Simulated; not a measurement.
Structure of amorphous Si17O40 on fcc Cu (111) (periodic cell): The frame is taken from a snapshot of dynamics held at 300 K (mean kinetic temperature of the stretch 322 K), run with the CHGNet potential and a short-range wall. O atoms were pushed apart under 1.9 Å during the dynamics, to hinder bonds among them. The film was packed at a set density and make-up, and crystal atoms are held in the hot stages. The stretch lasted under a few ps.

```
CELL_PARAMETERS angstrom
      7.70039     0.00000     0.00000
      0.00000     8.89165     0.00000
      0.00000     0.00000    21.38857
ATOMIC_POSITIONS crystal
  Cu 0.99468 0.19109 0.02909
  Cu 0.15996 0.43661 0.02702
  Cu 0.99753 0.68355 0.01700
  Cu 0.19960 0.92465 0.02435
  Cu 0.26541 0.22045 0.95476
  Cu 0.46993 0.40314 0.00996
  Cu 0.33872 0.67577 0.01192
  Cu 0.52028 0.90810 0.99049
  Cu 0.68134 0.15584 0.01231
  Cu 0.82762 0.41462 0.00910
  Cu 0.68546 0.67677 0.02296
  Cu 0.85573 0.92984 0.94719
  Cu 0.14286 0.09083 0.11911
  Cu 0.99358 0.34665 0.12311
  Cu 0.17365 0.58332 0.11578
  Cu 0.01377 0.83730 0.11236
  Cu 0.47145 0.07965 0.11146
  Cu 0.34461 0.32906 0.11566
  Cu 0.51191 0.57570 0.10007
  Cu 0.33946 0.82272 0.10926
  Cu 0.82595 0.05288 0.11098
  Cu 0.68201 0.30934 0.11041
  Cu 0.85130 0.59692 0.11106
  Cu 0.65756 0.81379 0.12123
  Cu 0.01786 0.98727 0.21769
  Cu 0.16428 0.24763 0.21983
  Cu 0.99792 0.49083 0.22098
  Cu 0.15839 0.73392 0.21405
  Cu 0.33809 0.97258 0.21215
  Cu 0.49057 0.22750 0.20882
  Cu 0.33038 0.49305 0.20601
  Cu 0.50112 0.70548 0.21575
  Cu 0.66984 0.98373 0.20983
  Cu 0.83508 0.24002 0.20968
  Cu 0.69364 0.47449 0.20664
  Cu 0.84692 0.74431 0.21838
  Cu 0.01551 0.15470 0.30819
  Cu 0.18604 0.41878 0.30898
  Cu 0.01292 0.64973 0.31932
  Cu 0.18104 0.88736 0.31229
  Cu 0.35758 0.14061 0.30737
  Cu 0.51506 0.41823 0.29595
  Cu 0.34730 0.64316 0.32264
  Cu 0.51113 0.88564 0.30410
  Cu 0.65698 0.14302 0.30030
  Cu 0.85365 0.36857 0.30916
  Cu 0.70392 0.64522 0.31179
  Cu 0.84967 0.90898 0.32071
  Si 0.92841 0.41168 0.45480
  Si 0.85579 0.92884 0.75369
  Si 0.69826 0.17932 0.67724
  Si 0.51990 0.23181 0.54889
  Si 0.97816 0.43523 0.64319
  Si 0.69230 0.17071 0.80753
  Si 0.35188 0.77576 0.45203
  Si 0.06728 0.51813 0.89867
  Si 0.14632 0.71665 0.69942
  Si 0.36046 0.62828 0.81399
  Si 0.14069 0.88648 0.57586
  Si 0.57321 0.88390 0.84510
  Si 0.86502 0.65392 0.53749
  Si 0.13110 0.23809 0.55443
  Si 0.57186 0.53198 0.48567
  Si 0.60740 0.04851 0.42897
  Si 0.69104 0.48373 0.87733
  O  0.60391 0.23315 0.74450
  O  0.87899 0.07169 0.80303
  O  0.48720 0.15859 0.38506
  O  0.87430 0.57354 0.86898
  O  0.98430 0.57246 0.48322
  O  0.52957 0.87972 0.43793
  O  0.09609 0.06823 0.58447
  O  0.05674 0.03312 0.97090
  O  0.20423 0.52639 0.83916
  O  0.02265 0.35602 0.38966
  O  0.02496 0.83155 0.73889
  O  0.77320 0.01440 0.69143
  O  0.32420 0.67559 0.74156
  O  0.54678 0.06794 0.84127
  O  0.07300 0.34933 0.92960
  O  0.65297 0.83332 0.91745
  O  0.03815 0.56086 0.69097
  O  0.55044 0.41297 0.54129
  O  0.31637 0.22111 0.52189
  O  0.56410 0.18301 0.62044
  O  0.53662 0.54026 0.82843
  O  0.71887 0.43411 0.44398
  O  0.73323 0.31297 0.85494
  O  0.97532 0.27828 0.50723
  O  0.62690 0.11375 0.50149
  O  0.85064 0.30728 0.66857
  O  0.22547 0.79383 0.39250
  O  0.13925 0.64990 0.94611
  O  0.66551 0.68151 0.52013
  O  0.38547 0.78997 0.84535
  O  0.86668 0.53345 0.59460
  O  0.26834 0.84760 0.51621
  O  0.15157 0.35423 0.61546
  O  0.80337 0.03914 0.39899
  O  0.69224 0.83124 0.78647
  O  0.21020 0.80509 0.63770
  O  0.95362 0.80742 0.56002
  O  0.45406 0.11867 0.98681
  O  0.38649 0.59306 0.45882
  O  0.63450 0.48310 0.95001
```

Calculation: PBE, scalar-relativistic without spin-orbit coupling (plane waves to 420 eV, PAW). Sampling: a 2×2×1 Γ-centred mesh; Fermi-Dirac width 0.1 eV; no spin polarisation.

**Question.** What static pressure (without the ions' kinetic part) does the frame have on this sampling and cutoff?

**Answer.** 0.84 GPa

**Question.** What forces act on the atoms?

**Answer.** 
| atom | Fx | Fy | Fz |
|---|---|---|---|
| Cu1 | -0.17 | -0.65 | -0.40 |
| Cu2 | -0.20 | -0.75 | -0.43 |
| Cu3 | 0.01 | 0.18 | 0.30 |
| Cu4 | -0.25 | 0.51 | -0.30 |
| Cu5 | -0.33 | 0.34 | -0.05 |
| Cu6 | 0.07 | -0.26 | 0.33 |
| Cu7 | -0.07 | -0.36 | -0.27 |
| Cu8 | -0.24 | -0.15 | 0.51 |
| Cu9 | 0.12 | 0.12 | 0.32 |
| Cu10 | -0.06 | 0.31 | 0.59 |
| Cu11 | -0.38 | 0.35 | -1.23 |
| Cu12 | 0.33 | 0.25 | 0.41 |
| Cu13 | 0.71 | -0.01 | 0.47 |
| Cu14 | 0.41 | -0.14 | -0.52 |
| Cu15 | 0.03 | 0.36 | 0.24 |
| Cu16 | -0.25 | -0.29 | 0.52 |
| Cu17 | 0.57 | -0.54 | -0.39 |
| Cu18 | -0.47 | 0.15 | -0.49 |
| Cu19 | -0.49 | -0.70 | 1.31 |
| Cu20 | 0.43 | -0.07 | 0.88 |
| Cu21 | -0.42 | 0.56 | 0.21 |
| Cu22 | -0.57 | 0.28 | -0.34 |
| Cu23 | -0.13 | -0.62 | 0.65 |
| Cu24 | 0.26 | 0.53 | -0.19 |
| Cu25 | -0.59 | 0.02 | 0.02 |
| Cu26 | 0.47 | -0.32 | -0.66 |
| Cu27 | 0.42 | 0.42 | -0.38 |
| Cu28 | 0.71 | -0.03 | 0.03 |
| Cu29 | 0.06 | 0.16 | -0.22 |
| Cu30 | 0.35 | 0.34 | -0.28 |
| Cu31 | -0.09 | -0.54 | 0.60 |
| Cu32 | 0.32 | 0.81 | -0.04 |
| Cu33 | 0.13 | -0.11 | -0.12 |
| Cu34 | -0.02 | -1.14 | 0.22 |
| Cu35 | -0.70 | 0.63 | -0.37 |
| Cu36 | -0.42 | 0.12 | -0.05 |
| Cu37 | 0.31 | -0.96 | 0.81 |
| Cu38 | -0.13 | -0.85 | 0.74 |
| Cu39 | 0.04 | 0.16 | -0.24 |
| Cu40 | -0.06 | 0.67 | -0.05 |
| Cu41 | -1.14 | 0.22 | 0.46 |
| Cu42 | 0.07 | -0.35 | 0.25 |
| Cu43 | 0.33 | 0.57 | -0.33 |
| Cu44 | 0.42 | -0.23 | 0.07 |
| Cu45 | 1.00 | 0.26 | 0.87 |
| Cu46 | -0.63 | 1.50 | 0.73 |
| Cu47 | -0.74 | -0.12 | -0.33 |
| Cu48 | -0.42 | 0.15 | 0.39 |
| Si49 | 0.65 | -1.76 | -0.83 |
| Si50 | -1.34 | 0.38 | 0.07 |
| Si51 | 0.32 | 1.84 | 1.18 |
| Si52 | -0.28 | -0.70 | -2.12 |
| Si53 | -0.36 | -0.05 | -0.64 |
| Si54 | 0.89 | 2.05 | 2.09 |
| Si55 | -0.02 | 2.30 | 0.53 |
| Si56 | 0.43 | 0.49 | -1.47 |
| Si57 | 1.59 | -1.09 | 1.49 |
| Si58 | -0.37 | -0.07 | -0.94 |
| Si59 | -1.07 | 1.00 | -1.98 |
| Si60 | -1.19 | -0.82 | 1.98 |
| Si61 | 1.55 | 0.04 | 1.37 |
| Si62 | 0.08 | -1.43 | 1.49 |
| Si63 | 1.28 | -0.31 | 0.97 |
| Si64 | 0.89 | 0.72 | 0.61 |
| Si65 | -0.65 | -0.44 | -2.02 |
| O66 | 0.40 | -0.34 | -1.59 |
| O67 | -0.47 | 0.20 | -0.34 |
| O68 | -0.19 | -0.09 | -0.32 |
| O69 | 1.01 | -0.32 | 0.72 |
| O70 | 0.47 | 1.04 | -0.15 |
| O71 | -1.18 | -1.52 | -0.33 |
| O72 | 0.32 | -1.02 | -0.03 |
| O73 | -0.57 | -0.12 | -0.41 |
| O74 | -1.03 | -0.39 | 0.52 |
| O75 | -0.42 | 0.70 | -0.44 |
| O76 | -0.54 | 0.48 | 0.49 |
| O77 | 0.70 | -1.36 | -0.32 |
| O78 | -1.15 | -0.12 | -1.45 |
| O79 | -0.53 | -1.44 | 0.52 |
| O80 | 0.06 | 0.32 | 0.14 |
| O81 | 0.20 | 0.70 | -1.28 |
| O82 | 0.81 | 1.12 | 1.41 |
| O83 | -0.38 | -0.93 | 1.02 |
| O84 | 1.44 | -0.04 | 0.20 |
| O85 | -0.68 | -0.08 | -0.65 |
| O86 | 1.82 | -0.77 | 0.65 |
| O87 | -1.26 | 0.77 | -0.67 |
| O88 | -0.06 | -1.23 | -0.50 |
| O89 | -0.38 | 0.82 | -0.45 |
| O90 | -0.67 | 1.25 | 0.72 |
| O91 | -0.54 | -1.04 | 0.36 |
| O92 | -0.35 | -0.51 | -0.63 |
| O93 | 0.16 | -0.01 | 0.04 |
| O94 | -0.93 | -0.83 | -1.33 |
| O95 | 0.93 | 2.44 | 0.91 |
| O96 | -0.42 | 0.03 | -0.69 |
| O97 | 0.09 | -0.08 | 0.28 |
| O98 | -0.31 | -0.40 | -1.18 |
| O99 | -0.01 | -0.56 | -1.15 |
| O100 | 1.19 | -0.02 | -0.64 |
| O101 | 0.64 | -0.23 | 0.49 |
| O102 | -0.06 | 0.51 | -0.08 |
| O103 | -0.30 | -0.04 | -0.15 |
| O104 | 1.06 | -0.11 | -0.26 |
| O105 | 0.16 | 0.28 | 0.54 |
(forces in eV/Å)
